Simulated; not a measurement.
A stack in vacuum: PtS2 (1×1) on CaF2-ML (1×1), started at antiparallel, no shift (PtS2 octahedral (1T); with F of the lower layer towards S of the upper; facing S atop F, held by symmetry; CaF2-ML a predicted or substrate-bound sheet, here free; layers strained to one cell).

Values marked by level come from PBE+D3(BJ) (plane waves to 420 eV, PAW); PBE (plane waves to 420 eV, PAW); r2SCAN (plane waves to 500 eV, PAW); PBE+D3(BJ) with spin-orbit coupling (plane waves to 420 eV, PAW); HSE06 (plane waves to 420 eV, PAW). Geometries and values that name no level are of the first. Values not marked SOC have no spin–orbit coupling; PBE gaps are too small against experiment. Its k-point mesh 9×9×1, Fermi–Dirac width 0.01 eV. HSE06 ran on meshes of its own (9×9×1); its edges and gaps are taken over the mesh and over extra points off it, mostly where PBE has its edges. A dipole correction is on.

Problem. Predict its spacing, binding, gap and band alignment.

Solution. gap between facing atomic planes: 3.27 Å
step of the vacuum level across the stack (top less bottom): +0.08 eV
in-plane strain of PtS2 against the same sheet relaxed alone: +1.4 %
interaction energy of the frozen layers: -11.6 meV/Å²
interaction energy without the D3 term at this geometry: +2.2 meV/Å²
interaction energy at r2SCAN, without a dispersion term, at this geometry: +0.1 meV/Å²
r2SCAN gap over the mesh and listed points off it: 1.94 eV
spacing and interaction energy when relaxed at plain PBE (a flat surface, so the spacing is loose): 4.2 Å and -0.4 meV/Å²
PBE gap over the mesh and listed points off it: 1.72 eV, indirect (lowest direct gap 1.82 eV)
valence and conduction edges under the vacuum level of the lower face: 6.25 and 4.53 eV
HSE06 gap at the same geometry: 2.54 eV
PBE+SOC gap at the same geometry: 1.68 eV
valence and conduction offsets, upper less lower, from the shift of the potential inside the sheets: +2.61 and -2.78 eV
pair of offsets from the separate layers' vacuum levels: +2.44 and -2.95 eV
alignment of the rigid sheets, which mixing between the layers can blur: type I (straddling)
